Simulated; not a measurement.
System: In vacancy in chalcopyrite CuInS2 (charge state -3). The step: a nearby In atom hops onto the vacant site; the atom moves 3.58 Å along (0.00, -0.45, -0.23) of the unit cell; the moving atom starts with neighbours S at 2.41, 3 S at 2.57 Å and ends with S at 2.41, 2 S at 2.57, S at 2.59 Å. DFT values are from the program (plane-wave PAW, 420 eV unless said) in a cell of 64 host sites, spin-restricted, static, with no finite-size correction. The charge state is imposed; whether it is stable for some Fermi level was not computed. Forms of the defect that were not tried may lie lower. For the PBE band: the check of the saddle point's order was inconclusive.

```csv
Level,Forward barrier (eV),Cost of the band or of the saddle's single point
"CHGNet universal potential (has no charge state), its own band",0.39,-
"PBE, one k-point at (0.250, 0.250, 0.250), band relaxed",0.67,around 90 core-minutes (rough)
"PBE, a 2×2×2 k-point mesh shifted by half a step, same geometries",0.64,around 5 core-minutes (rough)
"r2SCAN at 500 eV, one k-point at (0.250, 0.250, 0.250), same geometries",0.69,roughly 4 core-minutes
```

The program is a quantum-chemistry and plane-wave code.
